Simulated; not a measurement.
## Response to strain and stress in B

Take B (space group Cmce, No. 64; a = 2.9254 Å, b = 5.3063 Å, c = 3.2489 Å) as the base. This is a hypothetical metallic form with four atoms in the primitive cell, not the icosahedral boron found at ambient pressure. Axes: x, y, z lie along a, b, c of the conventional cell.

Atoms relax in every strained cell; under biaxial strain the out-of-plane vector relaxes, under stress the whole cell.

Level of theory: PBEsol, no spin-orbit coupling.

Candidates:
(a) isotropic strain +3.60 %
(b) tensor shear ε_xz = +0.62 %
(c) isotropic strain −0.91 %

Notes on the quantities. energy relative to the base: free energy F.

Q: Order them by energy relative to the base, lowest first.

A: (b) tensor shear ε_xz = +0.62 % (+1.1 meV/atom), (c) isotropic strain −0.91 % (+4.0 meV/atom), (a) isotropic strain +3.60 % (+57 meV/atom)

For a metal this mesh is rough: anisotropic stresses are uncertain by several tenths of a GPa, and small strain energies follow. No symmetry-breaking start was tried, so stability is untested.
